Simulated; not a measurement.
A periodic model of liquid or glassy (it is in mid-quench) Si$_{40}$O$_{20}$: The frame is taken from the quench, at a set temperature of 2320 K (mean kinetic temperature of the ramp that ends there 2462 K), run with the CHGNet potential and a short-range wall. O atoms were pushed apart under 1.9 Å during the dynamics, to hinder bonds among them. The volume is set by the preparation, not predicted. It is a model cell: composition and starting density were chosen by hand, and all elements were melted together. Formal charges leave 120 electrons over. Levels lie close to the Fermi energy in this frame, and no moments were tried. The stretch lasted under a few ps.

```
CELL_PARAMETERS angstrom
     10.28502     0.00000     0.00000
      0.00000    10.28502     0.00000
      0.00000     0.00000    10.28502
ATOMIC_POSITIONS crystal
  Si 0.96709 0.80961 0.89493
  Si 0.04474 0.49783 0.74459
  Si 0.55243 0.51548 0.17326
  Si 0.81846 0.06235 0.19442
  Si 0.97998 0.26341 0.32211
  Si 0.18263 0.93907 0.17484
  Si 0.84147 0.13786 0.69725
  Si 0.35904 0.63729 0.97125
  Si 0.36290 0.22125 0.90586
  Si 0.77151 0.60096 0.08289
  Si 0.44146 0.31267 0.31390
  Si 0.56856 0.02916 0.20593
  Si 0.99796 0.90075 0.11204
  Si 0.47294 0.09521 0.41566
  Si 0.47137 0.45550 0.84918
  Si 0.14572 0.18615 0.50106
  Si 0.43808 0.82302 0.37111
  Si 0.44744 0.90916 0.91051
  Si 0.91039 0.94662 0.52992
  Si 0.60181 0.79709 0.75297
  Si 0.09612 0.63946 0.14515
  Si 0.60158 0.24006 0.69989
  Si 0.15211 0.00198 0.71516
  Si 0.73840 0.66429 0.38418
  Si 0.43118 0.88139 0.14638
  Si 0.25218 0.04136 0.39945
  Si 0.16929 0.72092 0.66544
  Si 0.32449 0.16003 0.18663
  Si 0.98427 0.21082 0.11511
  Si 0.75379 0.70518 0.88967
  Si 0.17357 0.14390 0.98885
  Si 0.19640 0.50341 0.31771
  Si 0.35450 0.57084 0.49277
  Si 0.73662 0.44167 0.82601
  Si 0.66983 0.08852 0.95562
  Si 0.74214 0.42282 0.46125
  Si 0.44592 0.08019 0.70905
  Si 0.85682 0.36995 0.07995
  Si 0.29086 0.31570 0.64197
  Si 0.68776 0.88434 0.54329
  O  0.06069 0.65024 0.80061
  O  0.20924 0.27719 0.93442
  O  0.13170 0.33242 0.37168
  O  0.35530 0.46071 0.26533
  O  0.30262 0.65036 0.62551
  O  0.85763 0.44748 0.75299
  O  0.34850 0.39932 0.50505
  O  0.46051 0.47517 0.04520
  O  0.27171 0.87196 0.39825
  O  0.21595 0.59915 0.43960
  O  0.44859 0.65829 0.39282
  O  0.57301 0.35480 0.20738
  O  0.25842 0.64316 0.10087
  O  0.75412 0.37495 0.95805
  O  0.78391 0.07636 0.84612
  O  0.19665 0.85538 0.70454
  O  0.99861 0.93136 0.78950
  O  0.33206 0.53838 0.83344
  O  0.60454 0.54406 0.80081
  O  0.83822 0.30439 0.41918
```

The numbers are results of PBE, scalar-relativistic without spin-orbit coupling (plane waves to 420 eV, PAW), not measurements. Sampling: the zone centre alone; Fermi-Dirac width 0.1 eV; no spin polarisation. One k-point is coarse where levels lie close to the Fermi energy, as here: forces can move by some tenths of an eV/Å on a denser mesh.

Problem. What static pressure (without the ions' kinetic part) does the frame have on this sampling and cutoff?

Solution. 0.39 GPa

Problem. Predict the force on each atom.

Solution. 
```tsv
atom	Fx	Fy	Fz
Si1	-0.66	0.45	-0.35
Si2	-1.35	-1.18	-0.78
Si3	1.19	-0.68	-0.41
Si4	-0.35	-0.49	-0.28
Si5	-0.28	-0.07	3.40
Si6	4.75	1.64	1.02
Si7	-1.21	-0.61	0.33
Si8	0.02	0.66	0.73
Si9	2.64	1.28	-1.80
Si10	0.31	0.16	2.33
Si11	1.00	1.12	-1.47
Si12	1.81	2.52	1.37
Si13	-4.06	-1.53	-1.13
Si14	1.56	0.41	0.10
Si15	-0.64	-2.58	0.58
Si16	-2.50	1.34	1.94
Si17	-0.84	0.26	0.21
Si18	0.88	-0.87	-0.87
Si19	-0.29	0.42	0.46
Si20	-0.45	1.03	0.07
Si21	-0.23	-0.11	-0.26
Si22	1.41	1.20	-0.44
Si23	-2.43	2.88	1.38
Si24	0.12	-0.04	-0.23
Si25	-1.51	-2.04	-1.04
Si26	1.39	-2.91	-2.29
Si27	-3.05	-7.33	-2.84
Si28	-0.41	-1.59	-0.26
Si29	1.08	-1.83	-1.50
Si30	1.36	0.79	0.13
Si31	-3.41	-6.25	2.94
Si32	-0.68	-2.32	-2.31
Si33	1.54	0.05	2.31
Si34	-7.24	1.01	-0.26
Si35	-0.38	-0.38	-0.12
Si36	-1.11	0.34	0.51
Si37	-0.63	0.47	0.35
Si38	-0.67	2.78	1.06
Si39	0.13	-0.74	0.27
Si40	-0.30	-0.75	-0.14
O41	0.65	2.09	0.91
O42	1.50	5.37	-2.38
O43	-0.80	2.13	-0.93
O44	-0.82	-0.97	1.46
O45	3.17	-0.41	0.76
O46	8.36	1.24	-4.82
O47	1.44	2.23	0.66
O48	-0.72	2.19	-3.51
O49	0.95	0.11	0.56
O50	-4.09	-0.48	-3.07
O51	0.13	-0.11	1.70
O52	-0.92	0.09	2.47
O53	-0.82	-0.30	-1.24
O54	-0.95	-2.68	2.09
O55	0.73	0.18	-0.70
O56	3.34	3.82	1.60
O57	0.20	-0.43	0.28
O58	0.79	0.62	2.13
O59	-0.65	-1.40	0.63
O60	2.01	0.17	-1.34
```
(forces in eV/Å)
